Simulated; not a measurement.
ZrSe2: response to strain

The reference is ZrSe₂ in the CdI2 type structure (space group P-3m1, No. 164; a = 3.7351 Å, c = 6.0315 Å; layered, stacked along the Cartesian z axis). Axes: x lies along a and z along c of the hexagonal cell.

Strains are applied to the cell and any free atomic positions relax.

Level of theory: plane-wave PAW DFT at the PBE-D3(BJ) level (unnamed code 420 eV), no SOC.

Notes on the quantities. energy relative to the base: free energy F; pressure: mean of the normal stresses, compression positive.

| change | energy relative to the base | volume per atom | pressure |
|---|---|---|---|
| base | 0 meV/atom | 24.29 Å³ | 0.0 GPa |
| uniaxial strain ε_xx = −3.00 % | [?] | 23.56 Å³ | 1.5 GPa |
| uniaxial strain ε_xx = −2.50 % | +5.4 meV/atom | 23.68 Å³ | 1.2 GPa |
| uniaxial strain ε_xx = −2.00 % | +3.5 meV/atom | 23.80 Å³ | [?] |
| uniaxial strain ε_xx = −1.00 % | +0.9 meV/atom | 24.05 Å³ | [?] |
| uniaxial strain ε_xx = +0.50 % | +0.2 meV/atom | 24.41 Å³ | -0.2 GPa |
| uniaxial strain ε_xx = +1.50 % | +1.8 meV/atom | 24.65 Å³ | [?] |
| uniaxial strain ε_xx = +2.00 % | +3.2 meV/atom | 24.78 Å³ | -0.9 GPa |
| uniaxial strain ε_xx = +2.50 % | +5.0 meV/atom | 24.90 Å³ | -1.1 GPa |
| uniaxial strain ε_xx = +3.00 % | +7.2 meV/atom | 25.02 Å³ | -1.3 GPa |

### Question
Fill in the withheld entries from the trend.

### Answer

- uniaxial strain ε_xx = −3.00 %, energy relative to the base: +7.8 meV/atom
- uniaxial strain ε_xx = −2.00 %, pressure: 1.0 GPa
- uniaxial strain ε_xx = −1.00 %, pressure: 0.5 GPa
- uniaxial strain ε_xx = +1.50 %, pressure: -0.7 GPa

No phonon test of stability was made. All final runs are without spin polarisation.
